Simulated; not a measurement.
**What biaxial strain +2.50 %, plane normal [111], relaxed out of plane does to ZrC**

The reference is ZrC in the rock salt structure (space group Fm-3m, No. 225; a = 4.709 Å; relaxed with 0.1 eV smearing). Axes: x, y, z lie along the cube axes.

Now apply this change: tensile biaxial strain of 2.50 % in the plane normal to [111], as in epitaxy on a mismatched substrate; the out-of-plane cell vector and the atoms relax.

Calculations: Kohn–Sham DFT with the PBE functional, run with PAW and 420 eV plane waves, no SOC. Γ-centred 21×21×21 mesh, Fermi–Dirac width 0.1 eV.

* **Volume per atom**: 13.52 Å³ (base 13.05 Å³)
* **Shortest interatomic distance**: 2.383 Å (base 2.354 Å)
* **Energy relative to the base (free energy F)**: +23 meV/atom
* **Pressure (mean of the normal stresses, compression positive)**: -7.3 GPa (base 0.0 GPa)
* **Band gap**: zero (base zero)
* **Out-of-plane strain**: -1.40 %
* **Ratio −ε⊥/ε∥**: 0.56

Final structure (turned so that z lies along the plane normal):

```
ZrC
1.0
    3.41288     0.00000     0.00000
    1.70644     2.95564     0.00000
    1.70644    -0.98521     2.68046
Zr C
1 1
Cartesian
  0.00000   0.00000   0.00000
  1.70644   0.98521   1.34023
```

Stability against distortions was not tested. All final runs are without spin polarisation.
